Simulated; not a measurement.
This input is the reference run, KTaO3 in the cubic perovskite structure (space group Pm-3m, No. 221), computed with PBEsol (PAW; 420 eV plane waves; spin-orbit coupling left out):

Input:
```yaml
crystal:
  lattice:
    - [3.9852971453, 0, 0]
    - [0, 3.9852971453, 0]
    - [0, 0, 3.9852971453]
  atoms:
    - { symbol: K, position: [0, 0, 0] }
    - { symbol: Ta, position: [0.5, 0.5, 0.5] }
    - { symbol: O, position: [0.5, 0, 0.5] }
    - { symbol: O, position: [0, 0.5, 0.5] }
    - { symbol: O, position: [0.5, 0.5, 0] }
basis: { ecutwfc: 420, ecutrho_ratio: 4, xc_grid: 2, fft_grid_basis: typed }
kpoints: { mp_grid: { grid: [8, 8, 8] } }
hamiltonian:
  xc: pbesol
  dispersion: none
  pseudopotentials: { kind: paw }
scf: { occupations: { method: fermi_dirac, width: 0.05 }, convergence: { dr2_threshold: 0.0000000005 } }
output: { forces: true, stress: true }
checkpoint: { write: state.ck, write_every: 1000 }
```

Task: Write the input for this change: biaxial strain +1.50 %, plane normal [111], relaxed out of plane (Cartesian); in-plane vectors clamped, the third vector and the atoms free.

Result: 
Input:
```yaml
crystal:
  lattice:
    - [5.7206021921, 0, 0]
    - [2.860301096, 4.9541868233, 0]
    - [2.860301096, -1.6513956078, 2.2836555368]
  atoms:
    - { symbol: K, position: [0, 0, 0] }
    - { symbol: Ta, position: [0, 0.5, 0.5] }
    - { symbol: O, position: [0.5, 0, 0] }
    - { symbol: O, position: [0, 0.5, 0] }
    - { symbol: O, position: [0.5, 0.5, 0] }
basis: { ecutwfc: 420, ecutrho_ratio: 4, xc_grid: 2, fft_grid_basis: typed }
kpoints: { mp_grid: { grid: [8, 8, 8] } }
hamiltonian:
  xc: pbesol
  dispersion: none
  pseudopotentials: { kind: paw }
scf: { occupations: { method: fermi_dirac, width: 0.05 } }
relax: { f_tol: 0.005, max_steps: 50, cell: { stress_tol: 0.01, fix: [a, b, gamma] } }
output: { forces: true, stress: true }
checkpoint: { write: state.ck, write_every: 1000 }
```
This is the input that was run; other choices of cell and start would serve too.

No phonon test of stability was made.
